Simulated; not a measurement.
**PbI2, pressure series**

The reference is PbI2 in the CdI2 type structure (space group P-3m1, No. 164; a = 4.560 Å, c = 7.054 Å).

Cell and atoms are relaxed at each pressure.

Levels (PAW): r2SCAN+rVV10 (500 eV, scalar-relativistic without spin-orbit coupling); HSE06 (420 eV, without spin-orbit coupling).

Band gaps by level, all at the geometries relaxed with r2SCAN+rVV10:

```
case              r2SCAN+rVV10    HSE06
----------------  ------------  -------
base                   2.58 eV  2.93 eV
pressure 0.9 GPa       2.48 eV  2.81 eV
pressure 2.1 GPa       2.39 eV  2.70 eV
pressure 4.5 GPa       2.28 eV  2.55 eV
pressure 9 GPa         1.28 eV  1.54 eV
pressure 15 GPa        0.18 eV  0.38 eV
```

Single points use the geometry relaxed with r2SCAN+rVV10. HSE06 was sampled on its mesh, a few special points and the semilocal edge points, so its gap is an upper bound. Spin-orbit coupling, missing from the scalar runs, can matter with I and Pb. Load acts through the strain it causes; cell and atoms are relaxed under it. No phonon test of stability was made. No other phases were tried under pressure. The zero or small gap of PbI2 under pressure 15 GPa can change with the level of theory.
